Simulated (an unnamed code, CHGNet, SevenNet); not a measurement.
# Equilibrium volume per atom of CdI2 (P3m1, No. 156, 9 atoms in the cell; start mp-570437; another space group than a measured phase of this formula) at several levels of theory

No measured value is used here.

```csv
level (code),value (Å³/atom)
CHGNet-r²SCAN,38.13
SevenNet-0,42.31
LDA (unnamed code),33.32
PBE (unnamed code),41.89
PBEsol (unnamed code),(withheld)
PBE-D3(BJ) (unnamed code),(withheld)
PBE-D4 (unnamed code),35.35
```

**Question.** Some entries are withheld; supply them.

**Answer.** 
- PBEsol (unnamed code), value (Å³/atom): 35.85
- PBE-D3(BJ) (unnamed code), value (Å³/atom): 35.45

CHGNet-r²SCAN, SevenNet-0, LDA, PBE, PBEsol, PBE-D3(BJ), PBE-D4: the relaxation could not lower the start's symmetry, so the cell can be a saddle point above a distorted one. SevenNet-0, trained on PBE data, gives nearly PBE's cell (c = 23.4 and 23.2 Å): without a dispersion term both hold the layers further apart than PBE-D3(BJ) does (c = 20.5 Å). The unnamed code's density-functional and Hartree–Fock values are scalar-relativistic unless marked +SOC, with PAW data made under PBE.

Machine-learned potentials (CHGNet-r²SCAN, SevenNet-0) are trained on DFT data: a solid inside that data is no test of them.

A start named mp-… is a Materials Project structure, which need not be a measured phase.
